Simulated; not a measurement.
## O on the (0001) surface of 4H silicon carbide (H on every top atom; a constructed slab, bottom: 1 H on 1 bottom sites), one in a cell of 33 Å², started at the site 'bridge H-H (span 3.1 Å)'

These are r2SCAN, at the PBE geometry and the start's symmetry (plane waves to 500 eV, PAW) values and carry that method's errors.

Model: 41-atom slab, 10.8 Å thick at the start with caps and adatoms under the adsorbate (thin: gaps and levels are the slab's own), 4x4x1 mesh, Fermi-Dirac 0.01 eV, dipole correction, single point; on the structure that PBE left under its start's symmetry; spin-polarised, ending with about 2.0 μB a cell; orders that need a larger cell were not tried, no spin-orbit, no U, no dispersion correction. The program's check for a lower electronic state was not made. At the end no host atom lies within bonding distance. In PBE it is, or lies within 0.03 eV of, the lowest of the starts that converged; the order may differ at this level.

The energy of the end state, in which the adsorbate took 2 H from the surface and left as H2O, against ½ O2(g) at the same level comes out as 0.59 eV and the change of the step from the bottom to the top vacuum level, against the clean slab is 0.39 eV. The height of the binding atom over the mean of the host atoms within 0.3 Å of the top one is 1.734 Å, the magnetic moment of the cell is 2.00 μB and the cost is roughly 9 core-minutes.

A negative adsorption energy means that the adsorbate is more stable on the surface than in its reference.
